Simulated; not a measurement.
Consider a (110) superlattice of 7 layers of MgSe and 7 of CuBr (both in the zinc blende type), in-plane lattice that of Ge; the cell holds Mg7Se7Cu7Br7 (MgSe held in this type, which need not be the stable form); the substrate's cell, relaxed on its own mesh, departs from cubic by 0.3 %. Offsets are the edge of CuBr less that of MgSe.

These are PBE (plane waves to 420 eV, PAW) values and carry that method's errors. No spin–orbit coupling; PBE gaps are too small against experiment. Its k-point mesh 6×4×1, Fermi–Dirac width 0.01 eV.

### Question
Predict its period, gap and band alignment.

### Answer
- period: 29.52 Å
- in-plane lattice vector: 4.078 Å
- strain of bulk MgSe held on this lattice, in plane and along the normal: -3.81 and -4.08 %, then +3.93 %
- strain of bulk CuBr held on this lattice, in plane and along the normal: +0.77 and +0.49 %, then -0.61 %
- PBE gap of the superlattice over the mesh and listed points off it: 0.74 eV
- valence offset, CuBr less MgSe (PBE): +1.28 eV
